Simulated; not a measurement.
## PbTiO3: response to strain

Base system: PbTiO3 in the cubic perovskite structure (space group Pm-3m, No. 221).

```yaml
crystal:
  lattice:
    - [3.93551, 0.00000, 0.00000]
    - [0.00000, 3.93551, 0.00000]
    - [0.00000, 0.00000, 3.93551]
  atoms:
    - { symbol: Pb, position: [0.00000, 0.00000, 0.00000] }
    - { symbol: Ti, position: [0.50000, 0.50000, 0.50000] }
    - { symbol: O, position: [0.00000, 0.50000, 0.50000] }
    - { symbol: O, position: [0.50000, 0.50000, 0.00000] }
    - { symbol: O, position: [0.50000, 0.00000, 0.50000] }
```

Cartesian axes are those of the cell as printed.

Strains are applied to the cell and any free atomic positions relax; under biaxial strain the out-of-plane vector relaxes too.

Computed with an electronic-structure code, r2SCAN, PAW, cutoff 500 eV, no SOC, earlier PAW set.

Candidates:
(a) biaxial strain +1.24 %, plane normal [001], relaxed out of plane
(b) uniaxial strain ε_zz = −1.19 %
(c) isotropic strain +1.20 %
(d) isotropic strain −1.05 %

Notes on the quantities. energy relative to the base: free energy F.

### Question
Order them by energy relative to the base, lowest first.

### Answer
(b) uniaxial strain ε_zz = −1.19 % (+1.8 meV/atom), (a) biaxial strain +1.24 %, plane normal [001], relaxed out of plane (+3.9 meV/atom), (d) isotropic strain −1.05 % (+7.5 meV/atom), (c) isotropic strain +1.20 % (+9.1 meV/atom)

Stability against distortions was not tested. All final runs are without spin polarisation. Many cubic perovskites are stable only at high temperature; tilts and polar distortions were not tested. This is not the structure that PbTiO3 has at room temperature and ambient pressure.
